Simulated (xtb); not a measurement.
xtb 6.7.1, GFN1-xTB: Fe(fmdH)(nacnac) (CC1=CC(C)=[N](C)->[Fe]2([NH]C=[NH]->2)[N]1C), charge 0, multiplicity 5, 29 atoms. The geometry is a generated start, not checked to be a minimum at this level.

```
Item                                                                                                           Result
------------------------  -------------------------------------------------------------------------------------------
method                                                                                                       GFN1-xTB
--acc                                                                                                     1 (default)
--etemp (K)                                                                                             300 (default)
detailed input (--input)  none: ANC optimiser, Lindh (1995) Hessian, microcycle=20, maxdispl=1.0, hlow=0.01 (default)
basis functions                                                                                                    90
valence electrons                                                                                                  76
```

```xyz
29

Fe     1.3264    -0.0723     0.4664
C      3.6584    -0.1397     1.6303
N      2.5549    -0.0309     2.3324
N      3.5547    -0.2309     0.3237
H      4.6481    -0.1547     2.1205
H      2.7012     0.0397     3.3313
H      4.4407    -0.3119    -0.1597
C     -2.0602     2.5349    -0.9882
C     -1.2531     1.3104    -0.6180
C     -1.8962     0.0767    -0.7642
C     -1.4316    -1.2230    -0.5046
C     -2.4147    -2.3376    -0.8104
N     -0.2385    -1.4718    -0.0297
C      0.2190    -2.8216     0.2368
N     -0.0146     1.4404    -0.1974
C      0.5698     2.7610    -0.0929
H     -3.0797     2.2683    -1.2471
H     -2.0829     3.2399    -0.1589
H     -1.6066     3.0382    -1.8428
H     -2.9080     0.1335    -1.1370
H     -3.3449    -1.9309    -1.1926
H     -2.0042    -3.0134    -1.5593
H     -2.6370    -2.9096     0.0905
H      1.0969    -3.0289    -0.3818
H      0.5230    -2.8876     1.2852
H     -0.5295    -3.5940     0.0435
H      0.0671     3.3616     0.6763
H      0.5207     3.3070    -1.0424
H      1.6210     2.6473     0.1902
```

Charge 0 and multiplicity 5 are set for this test and not shown to be the ground state. GFN-xTB has no spin term: --uhf 4 sets the occupations alone.

The structure is relaxed from this start with --opt LEVEL for the levels crude, sloppy, loose, lax, normal, tight, vtight, extreme, once each. Up to the end of the extreme run atoms move by at most 0.99 Å along an axis.

**Question.** Which level is enough to come within 5 meV of the tightest end point?

**Answer.** normal: 36 cycles against 67, ending 0.56 meV above.

| level | cycles | energy above the extreme run (meV) | gradient norm (eV/Å) |
|---|---|---|---|
| crude | 6 | 83 | 0.19 |
| sloppy | 7 | 82 | 0.080 |
| loose | 7 | 82 | 0.080 |
| lax | 9 | 81 | 0.13 |
| normal | 36 | 0.56 | 0.022 |
| tight | 44 | 0.22 | 0.0063 |
| vtight | 63 | under 0.01 | 0.0016 |
| extreme | 67 | — | 0.00096 |
